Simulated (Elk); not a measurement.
## How far to go with the basis cutoff: Sn (Imma, 2 atoms in the cell)

```xyz
2
Lattice="-2.9237 2.9237 1.5948 2.9237 -2.9237 1.5948 2.9237 2.9237 -1.5948" Properties=species:S:1:pos:R:3 pbc="T T T"
Sn     2.9237     0.0000     0.8474
Sn     0.0000     0.0000     0.0000
```

Level of theory: PBE, all-electron FP-LAPW, Elk's shipped species files, APW+lo basis with extra local orbitals (Elk).

Base settings: xctype = 20; rgkmax = 8; swidth = 0.00367493 Ha; ngridk = 4 4 4; gmaxvr = 14 1/bohr; nxlo = 2; lorbcnd = true; lmaxi = 3; maxscl = 100.

The second cell is the first with its lattice scaled by 0.98.

The mesh stays at the base's, so the ladder's end is converged at best in this setting alone.

Only quantities that move along the ladder and can be compared are tabulated.

The starting cell has typed, rounded lattice constants, without a prior relaxation at this level. Its lattice was rescaled by up to half a per cent. The crystal is β-tin (white tin) with one atom moved a little off its site on purpose, which lowers the symmetry to Imma. Values depend on the basis (sphere radii, cutoffs, local orbitals), which need not be converged. Without a gap this mesh is coarse (it stands for a supercell whose shortest vector is 13 Å).

| rgkmax | free energy less the last step's (meV/atom) | energy of the compressed cell less the first (meV/atom) |
|---|---|---|
| 4.73 | 3177.37 | -31.63 |
| 5.06 | 2324.69 | 11.82 |
| 5.37 | 1722.34 | -3.55 |
| 5.66 | 1252.58 | 44.90 |
| 5.93 | 937.01 | 74.71 |
| 6.2 | 705.35 | 15.04 |
| 6.69 | 389.22 | 33.73 |
| 7.16 | 212.47 | 39.47 |
| 7.59 | 118.48 | 45.22 |
| 8 | 65.17 | 46.02 |
| 8.39 | 36.65 | 45.51 |
| 8.76 | 21.30 | 44.29 |
| 9.3 | 8.52 | 45.77 |
| 9.8 | 3.53 | 45.86 |
| 10.58 | 0.47 | 46.13 |
| 11.31 | -0.19 | 46.20 |
| 12.39 | 0.00 | 46.26 |

Coarsest rgkmax that holds the free energy within 5 meV/atom of the last step, with all finer ones: 9.8; the step before is off by 8.5 meV/atom.

State of the energy of the compressed cell less the first at the end of the ladder: still drifting one way, by 0.13 meV/atom over the last two steps, which is small beside the difference itself: the last step serves as a reference to 1 meV/atom, not to hundredths.

The energy difference between the two cells stays within 1 meV/atom of the last step's from 9.3 on, the total only from 10.58 on: much of the error is common to both cells and cancels.
